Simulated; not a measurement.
# Fault energy of cubic InP on sliding a {111} shuffle plane along <110>

Cell of 6 layers at fixed height, atoms free along the normal alone. Materials are held in the type named, stable or not.

Method: PBE (plane waves to 420 eV, PAW). No spin–orbit coupling; PBE gaps are too small against experiment.

```
slide (a/2<110>)  γ (mJ/m²)
----------------  ---------
0.1                       …
0.2                     219
0.3                     479
0.4                     771
```

Task: Complete the blanks.

Result: 
- 0.1, γ (mJ/m²): 55
